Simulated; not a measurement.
Point defect Na interstitial in beta Si3N4

All values below come from PBE, PAW (plane waves to 420 eV). A 1×1×3 supercell of 84 sites was used; the energies come from a 2×2×2 shifted sampling of its zone. Site at the start: void with 3N3Si nearest, no. 2. Finite-size correction: monopole term and site-potential alignment. Dielectric constants: PBE linear response of the host. Host gap at this level: 4.25 eV. A cell of this size leaves errors of a few tenths of an eV. Levels are measured in PBE's own, too narrow, gap. Spin–orbit coupling is left out. Each state is the lowest found from its start.

The name describes the start; the neighbours show where the added atom ended.

```json
[
 {"charge": "+1", "moment (μB)": "not spin-polarised", "largest move off a lattice site (Å)": "0.37", "neighbours of the added atom at the end (Å)": "N 2.01, N 2.15, N 2.15, N 2.19, N 2.19, Si 2.27, Si 2.38, Si 2.38 (the shell may go on)", "image correction with alignment (eV)": "0.39"},
 {"charge": "0†", "moment (μB)": "1.0", "largest move off a lattice site (Å)": "0.53", "neighbours of the added atom at the end (Å)": "N 2.06, N 2.17, N 2.20, N 2.21, N 2.23, Si 2.26, Si 2.37, Si 2.43 (the shell may go on)", "image correction with alignment (eV)": "0.00"}
]
```

† Not settled in this cell, so no level is given: charge 0: carriers not clearly localised.

Not the lowest form: the same atoms on another site or from another start ended lower, by 4.90 eV at charge +1.

Flagged in the runs: a host whose relaxation on this sampling wasn't shown to rest.
